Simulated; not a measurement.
The reference is CsPbBr3 in the cubic perovskite structure (space group Pm-3m, No. 221; a = 5.872 Å).

Levels (PAW): PBEsol (420 eV, no SOC); r2SCAN (500 eV, without spin-orbit coupling).

The geometry is relaxed with PBEsol.

| Quantity | Result |
|---|---|
| PBEsol pressure | 0.00 GPa |
| PBEsol width of the top valence band | 2.07 eV |
| PBEsol lowest conduction level above the VBM at special points | R 1.43 eV; M 2.00 eV; X 2.50 eV; Γ 2.88 eV |

With r2SCAN at the same geometry, the pressure goes from zero to 0.76 GPa; the width of the top valence band rises by 0.176 eV to 2.24 eV; the lowest conduction level above the VBM at special points goes from R 1.43 eV; M 2.00 eV; X 2.50 eV; Γ 2.88 eV to R 1.89 eV; M 2.44 eV; X 2.93 eV; Γ 3.46 eV.

Single points use the geometry relaxed with PBEsol. Their cutoffs differ, which shifts pressures a little. Spin-orbit coupling, missing from the scalar runs, can matter with Pb. The levels and masses belong to the bands next to the band gap. No phonon test of stability was made. Many cubic perovskites are stable only at high temperature; tilts and polar distortions were not tested. This is not the structure that CsPbBr3 has at room temperature and ambient pressure.
